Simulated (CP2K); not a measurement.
Worked example: self-consistent single point of a (111) slab of SrF2 (cut from a parent of space group no. 225; 6 atoms in the cell) in CP2K.

Method: PBE, GPW, DZVP-MOLOPT-PBE-GTH basis, GTH-PBE potentials (POTENTIAL_UZH) in CP2K.

The change in words: vacuum of 10 angstrom (first run: 14 Å); SURFACE_DIPOLE_CORRECTION: default → T. Reference geometry:
```yaml
crystal:
  lattice:
    - [4.08071, 0.00000, 0.00000]
    - [2.04036, 3.53400, 0.00000]
    - [0.00000, 0.00000, 18.99779]
  atoms:
    - { symbol: F, position: [0.66667, 0.66667, 0.36846] }
    - { symbol: F, position: [0.33333, 0.33333, 0.45615] }
    - { symbol: F, position: [0.00000, 0.00000, 0.54385] }
    - { symbol: F, position: [0.66667, 0.66667, 0.63154] }
    - { symbol: Sr, position: [0.00000, 0.00000, 0.41231] }
    - { symbol: Sr, position: [0.33333, 0.33333, 0.58769] }
```

Reference input (self-consistent single point, DFT PBE, GPW, DZVP-MOLOPT-PBE-GTH basis, GTH-PBE potentials (POTENTIAL_UZH)): CUTOFF = 550 Ry; REL_CUTOFF = 40 Ry; SMEAR/METHOD = FERMI_DIRAC; ELECTRONIC_TEMPERATURE = 232.09 K; KPOINTS/SCHEME = MONKHORST-PACK 3 3 1; XC_FUNCTIONAL = PBE; F/BASIS_SET = DZVP-MOLOPT-PBE-GTH-q7; F/POTENTIAL = GTH-PBE-q7; Sr/BASIS_SET = DZVP-MOLOPT-PBE-GTH-q10; Sr/POTENTIAL = GTH-PBE-q10; METHOD = GPW; EPS_DEFAULT = 1e-10. This run's input differs from it in these lines:

```diff
@@ -11,2 +11,4 @@
     POTENTIAL_FILE_NAME POTENTIAL_UZH
+    SURFACE_DIPOLE_CORRECTION T
+    SURF_DIP_DIR Z
     &QS
@@ -65,3 +67,3 @@
       B 2.04035700 3.53400100 0.00000000
-      C 0.00000000 0.00000000 18.99779500
+      C 0.00000000 0.00000000 14.99778800
       PERIODIC XYZ
@@ -70,8 +72,8 @@
       SCALED
-      F        0.66666700     0.66666700     0.36846400
-      F        0.33333300     0.33333300     0.45615300
-      F        0.00000000     0.00000000     0.54384700
-      F        0.66666700     0.66666700     0.63153600
-      Sr       0.00000000     0.00000000     0.41231100
-      Sr       0.33333300     0.33333300     0.58769500
+      F        0.66666700     0.66666700     0.33338200
+      F        0.33333300     0.33333300     0.44445900
+      F        0.00000000     0.00000000     0.55554100
+      F        0.66666700     0.66666700     0.66661800
+      Sr       0.00000000     0.00000000     0.38892400
+      Sr       0.33333300     0.33333300     0.61108400
     &END COORD
```

The program printed (abridged):

```
 SCF WAVEFUNCTION OPTIMIZATION

  Step     Update method      Time    Convergence         Total energy    Change
     1 NoMix/Diag. 0.40E+00      -     1.83777923      -158.7587795521 -1.59E+02
     2 Broy./Diag. 0.40E+00      -     0.06616202      -152.5165665741  6.24E+00
     3 Broy./Diag. 0.40E+00      -     0.03942043      -156.7929259643 -4.28E+00
     4 Broy./Diag. 0.40E+00      -     0.00795954      -158.2306325443 -1.44E+00
     5 Broy./Diag. 0.40E+00      -     0.00969227      -158.2185548064  1.21E-02
     6 Broy./Diag. 0.40E+00      -     0.00365553      -158.6745683370 -4.56E-01
   [... 2 lines left out ...]
   [... lines left out ...]
 * / \                                                    surface_dipole.F:207 *
 *******************************************************************************

 ===== Routine Calling Stack =====

            9 calc_dipsurf_potential
            8 qs_ks_build_kohn_sham_matrix
            7 rebuild_ks_matrix
            6 qs_ks_update_qs_env
            5 scf_env_do_scf_inner_loop
            4 scf_env_do_scf
            3 qs_energies
            2 qs_forces
            1 CP2K
Abort(1) on node 0 (rank 0 in comm 0): application called MPI_Abort(MPI_COMM_WORLD, 1) - process 0
```

The program stopped after iteration 12 with the error "Dipole correction needs more vacuum space above the surface": the 10 Å of vacuum was too little for CP2K's surface dipole correction in this run.

The starting cell has typed, rounded lattice constants, without a prior relaxation at this level. The slab is cut from that crystal, and its faces are unrelaxed. Its lattice was rescaled by up to half a per cent. Values carry the incompleteness of an atom-centred basis.
